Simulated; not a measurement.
Level of theory: PBE (plane waves to 420 eV, PAW).

Planar average of the electrostatic potential across the slab, in eV from the Fermi level, for GeH3 on the (100) surface of germanium (p(2x2) alternately buckled dimers; a constructed slab, bottom: dihydride, held), one in a cell of 66 Å², started at the site 'hollow Ge-Ge-Ge-Ge over Ge at depth 3.2 Å':

```json
[
 {"z (Å)": "5.37", "V (eV)": "4.41"},
 {"z (Å)": "5.65", "V (eV)": "4.41"},
 {"z (Å)": "5.93", "V (eV)": "4.41"},
 {"z (Å)": "6.21", "V (eV)": "4.41"},
 {"z (Å)": "6.50", "V (eV)": "4.41"},
 {"z (Å)": "6.78", "V (eV)": "4.41"},
 {"z (Å)": "7.06", "V (eV)": "4.41"},
 {"z (Å)": "7.34", "V (eV)": "4.41"},
 {"z (Å)": "7.63", "V (eV)": "4.40"},
 {"z (Å)": "7.91", "V (eV)": "4.39"},
 {"z (Å)": "8.19", "V (eV)": "4.35"},
 {"z (Å)": "8.47", "V (eV)": "4.25"},
 {"z (Å)": "8.75", "V (eV)": "4.02"},
 {"z (Å)": "9.04", "V (eV)": "3.47"},
 {"z (Å)": "9.32", "V (eV)": "1.93"},
 {"z (Å)": "9.60", "V (eV)": "-0.34"},
 {"z (Å)": "9.88", "V (eV)": "-0.83"},
 {"z (Å)": "10.17", "V (eV)": "-1.89"},
 {"z (Å)": "10.45", "V (eV)": "-3.30"},
 {"z (Å)": "10.73", "V (eV)": "-3.77"},
 {"z (Å)": "11.01", "V (eV)": "-3.25"},
 {"z (Å)": "11.30", "V (eV)": "-2.88"},
 {"z (Å)": "11.58", "V (eV)": "-3.16"},
 {"z (Å)": "11.86", "V (eV)": "-3.96"},
 {"z (Å)": "12.14", "V (eV)": "-4.18"},
 {"z (Å)": "12.43", "V (eV)": "-3.57"},
 {"z (Å)": "12.71", "V (eV)": "-3.12"},
 {"z (Å)": "12.99", "V (eV)": "-3.28"},
 {"z (Å)": "13.27", "V (eV)": "-4.01"},
 {"z (Å)": "13.56", "V (eV)": "-4.23"},
 {"z (Å)": "13.84", "V (eV)": "-3.60"},
 {"z (Å)": "14.12", "V (eV)": "-3.07"},
 {"z (Å)": "14.40", "V (eV)": "-3.20"},
 {"z (Å)": "14.69", "V (eV)": "-3.95"},
 {"z (Å)": "14.97", "V (eV)": "-4.26"},
 {"z (Å)": "15.25", "V (eV)": "-3.71"},
 {"z (Å)": "15.53", "V (eV)": "-3.12"},
 {"z (Å)": "15.81", "V (eV)": "-3.14"},
 {"z (Å)": "16.10", "V (eV)": "-3.85"},
 {"z (Å)": "16.38", "V (eV)": "-4.24"},
 {"z (Å)": "16.66", "V (eV)": "-3.78"},
 {"z (Å)": "16.94", "V (eV)": "-3.20"},
 {"z (Å)": "17.23", "V (eV)": "-3.15"},
 {"z (Å)": "17.51", "V (eV)": "-3.74"},
 {"z (Å)": "17.79", "V (eV)": "-4.11"},
 {"z (Å)": "18.07", "V (eV)": "-3.66"},
 {"z (Å)": "18.36", "V (eV)": "-2.94"},
 {"z (Å)": "18.64", "V (eV)": "-3.08"},
 {"z (Å)": "18.92", "V (eV)": "-3.92"},
 {"z (Å)": "19.20", "V (eV)": "-4.89"},
 {"z (Å)": "19.49", "V (eV)": "-5.36"},
 {"z (Å)": "19.77", "V (eV)": "-5.19"},
 {"z (Å)": "20.05", "V (eV)": "-4.41"},
 {"z (Å)": "20.33", "V (eV)": "-3.74"},
 {"z (Å)": "20.62", "V (eV)": "-2.90"},
 {"z (Å)": "20.90", "V (eV)": "-1.44"},
 {"z (Å)": "21.18", "V (eV)": "0.33"},
 {"z (Å)": "21.46", "V (eV)": "1.76"},
 {"z (Å)": "21.75", "V (eV)": "2.66"},
 {"z (Å)": "22.03", "V (eV)": "2.83"},
 {"z (Å)": "22.31", "V (eV)": "2.49"},
 {"z (Å)": "22.59", "V (eV)": "2.04"},
 {"z (Å)": "22.88", "V (eV)": "1.80"},
 {"z (Å)": "23.16", "V (eV)": "2.13"},
 {"z (Å)": "23.44", "V (eV)": "2.33"},
 {"z (Å)": "23.72", "V (eV)": "2.99"},
 {"z (Å)": "24.00", "V (eV)": "3.71"},
 {"z (Å)": "24.29", "V (eV)": "3.98"},
 {"z (Å)": "24.57", "V (eV)": "4.10"},
 {"z (Å)": "24.85", "V (eV)": "4.15"},
 {"z (Å)": "25.13", "V (eV)": "4.17"},
 {"z (Å)": "25.42", "V (eV)": "4.18"},
 {"z (Å)": "25.70", "V (eV)": "4.18"},
 {"z (Å)": "25.98", "V (eV)": "4.18"},
 {"z (Å)": "26.26", "V (eV)": "4.19"},
 {"z (Å)": "26.55", "V (eV)": "4.19"},
 {"z (Å)": "26.83", "V (eV)": "4.19"},
 {"z (Å)": "27.11", "V (eV)": "4.19"},
 {"z (Å)": "27.39", "V (eV)": "4.19"},
 {"z (Å)": "27.68", "V (eV)": "4.19"},
 {"z (Å)": "27.96", "V (eV)": "4.19"}
]
```

Slab: 44 atoms, 11.3 Å thick at the start with caps and adatoms under the adsorbate (thin: gaps and levels are the slab's own); k 3x3x1, smearing 0.01 eV, dipole-corrected; 24 atoms held, the rest relaxed; no symmetry held; spin-polarised, no spin-orbit, no U, no dispersion correction. The slab is metallic on its mesh: with an odd number of electrons (473) and no moment left, a band has to stay partly filled. The starting moment vanished. At the end it is bonded to Ge. In PBE it is, or lies within 0.03 eV of, the lowest of the starts that converged.

The vacuum level lies 4.19 eV above the Fermi level over the top face and 4.41 eV above it under the bottom face.
